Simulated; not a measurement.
Base system: KI in the rock salt structure (space group Fm-3m, No. 225; a = 7.0056 Å). Axes: x, y, z lie along the cube axes.

Computed with DFT with PBEsol, PAW potentials and a 420 eV plane-wave cutoff, no spin-orbit coupling.

Strains are applied to the cell and any free atomic positions relax; under biaxial strain the out-of-plane vector relaxes too.

One change was made to it. Results:

```csv
quantity,base,after
"valley order (the lowest conduction-band minima on the path, energy above the VBM, named in the base's zone)",Γ 3.87 eV; X along ⟨100⟩ 4.79 eV,Γ 3.83 eV; X along [001] 4.82 eV; X along [100] 4.83 eV
energy relative to the base (free energy F),0 meV/atom,+0.8 meV/atom
```

Task: What was done to the base?
(A) biaxial strain −3.00 %, plane normal [001], relaxed out of plane
(B) biaxial strain +3.00 %, plane normal [001], relaxed out of plane
(C) biaxial strain −2.00 %, plane normal [001], relaxed out of plane
(D) biaxial strain +1.00 %, plane normal [001], relaxed out of plane

Result: D, biaxial strain +1.00 %, plane normal [001], relaxed out of plane. For comparison, the valley order in the other runs: biaxial strain −3.00 %, plane normal [001], relaxed out of plane gives Γ 3.98 eV; X along [100] 4.67 eV; X along [001] 4.70 eV; biaxial strain −2.00 %, plane normal [001], relaxed out of plane gives Γ 3.95 eV; X along [100] 4.71 eV; X along [001] 4.73 eV; biaxial strain +3.00 %, plane normal [001], relaxed out of plane gives Γ 3.76 eV; X along [001] 4.86 eV; X along [100] 4.89 eV.

Spin-orbit coupling, missing from the scalar runs, can matter with I. The levels and masses belong to the bands next to the band gap. No phonon test of stability was made.
